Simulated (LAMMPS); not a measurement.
LAMMPS 22 Jul 2025, classical MD, Vashishta (SiC.vashishta): SiC, 5832 atoms.

```yaml
task: MD, nve
potential: Vashishta, SiC.vashishta
copies_of_the_repeat_unit: 9×9×9
shape (slab and sphere leave vacuum in the box): bulk
steps: 2000
timestep: 1 fs
thermo: 50
newton: on (default)
atom_modify sort (bins of 2 Å where set): 1000 (default)
comm_style: brick (default)
box: 39.2 × 39.2 × 39.2 Å
start: generated zinc blende lattice, warmed in an untimed run
```

All runs start from one configuration, warmed at this fixed volume for 1000 steps under a thermostat at 600 K. The run at a skin of 2 Å has a mean temperature of 601 K and a mean pressure of 3.4 GPa.

Single runs; times are not shown.

With neigh_modify every 1 delay 0 check yes, skins of 0.1, 0.3, 0.5, 1, 1.5, 2, 3 Å were run. Further schedules:
- skin 0.3 Å, every 10 delay 0 check yes
- skin 2 Å, every 20 delay 0 check no
- skin 1 Å, every 20 delay 0 check no
- skin 2 Å, every 100 delay 0 check no
- skin 2 Å, every 1 delay 10 check yes
- skin 1 Å, every 10 delay 0 check yes
- skin 0.3 Å, every 1 delay 10 check yes

A schedule rebuilds too seldom if it shows a dangerous build, rebuilds less often than the check at every step does at that skin, or fails.

Which schedules rebuild too seldom by this test, and how do rebuilds depend on the skin?

With the check at every step the rebuilds are 999 at 0.1 Å, 340 at 0.3 Å, 198 at 0.5 Å, 40 at 1 Å, 0 at 1.5 Å, 0 at 2 Å, 0 at 3 Å. Too seldom: skin 0.3 Å, every 10 delay 0 check yes; skin 1 Å, every 10 delay 0 check yes; skin 0.3 Å, every 1 delay 10 check yes.

| setting | rebuilds | dangerous builds | list entries an atom | change of the total energy (meV/atom) |
|---|---|---|---|---|
| skin 0.1 Å, every 1 delay 0 check yes | 999 | — | 159 | under 0.001 |
| skin 0.3 Å, every 1 delay 0 check yes | 340 | — | 166 | under 0.001 |
| skin 0.5 Å, every 1 delay 0 check yes | 198 | — | 184 | under 0.001 |
| skin 1 Å, every 1 delay 0 check yes | 40 | — | 252 | under 0.001 |
| skin 1.5 Å, every 1 delay 0 check yes | 0 | — | 282 | under 0.001 |
| skin 2 Å, every 1 delay 0 check yes | 0 | — | 328 | under 0.001 |
| skin 3 Å, every 1 delay 0 check yes | 0 | — | 445 | under 0.001 |
| skin 0.3 Å, every 10 delay 0 check yes | 200 | 200 | 166 | under 0.001 |
| skin 2 Å, every 20 delay 0 check no | 100 | not counted | 328 | under 0.001 |
| skin 1 Å, every 20 delay 0 check no | 100 | not counted | 251 | under 0.001 |
| skin 2 Å, every 100 delay 0 check no | 20 | not counted | 328 | under 0.001 |
| skin 2 Å, every 1 delay 10 check yes | 0 | 0 | 328 | under 0.001 |
| skin 1 Å, every 10 delay 0 check yes | 30 | 0 | 252 | under 0.001 |
| skin 0.3 Å, every 1 delay 10 check yes | 200 | 200 | 166 | under 0.001 |

With check no, LAMMPS doesn't test how far atoms have moved, so passing by the number of rebuilds doesn't prove that no pair was missed between them. Where the energy changes as in the runs checked at every step, the late rebuilds cost nothing that shows in this run. List entries are as LAMMPS prints them (Ave neighs/atom).
